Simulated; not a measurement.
SiC (I-4m2), PBE with spin-orbit coupling, rigid bands run with an electronic-structure code: Condition of this run: uniaxial stress along [001] of 15 GPa (compression positive) (the target of the relaxation). band gap 0.65 eV, N_c = 4.84e18 cm⁻³ and N_v = 1.14e19 cm⁻³ at 300 K, conductivity masses along z (a = (0.00, 2.21, 2.06) Å; b = (2.21, 0.00, 2.06) Å; c = (2.21, 2.21, 0.00) Å) of 0.585 mₑ (electrons) and 0.543 mₑ (holes). Take k_BT = 0.02585 eV.

Question: A film of it is 8 nm thick, with its normal along the direction named. Estimate the confinement energies in an infinite well.

Answer: ħ²π²/(2m t²) = 0.376 eV·nm²/(m/mₑ × t²) gives 10.0 meV for electrons and 10.8 meV for holes, so the gap would widen to about 0.67 eV. Finite barriers and nonparabolic bands lower this, and with several valleys or bands the heaviest mass along the normal sets the lowest level, not this average.

Question: Find the intrinsic carrier density and the intrinsic Fermi level.

Answer: n_i = √(N_c N_v) exp(−E_g/2k_BT) = 7.43e18 × exp(−12.57) = 2.6e13 cm⁻³. The level lies (k_BT/2) ln(N_v/N_c) = 11 meV from mid-gap (positive towards the conduction band). Each 0.1 eV added to the gap lowers n_i by a factor of 6.9.

Question: What thermal injection velocity √(2k_BT/πm) limits a ballistic channel along the direction named?

Answer: 7.03e6 cm/s for electrons and 7.30e6 cm/s for holes, a ratio of √(m_h/m_e) = 0.963, for dilute carriers.

Rigid, parabolic bands with the computed gap; masses take one relaxation time for all states. Geometry: cell and atoms relaxed with PBEsol.
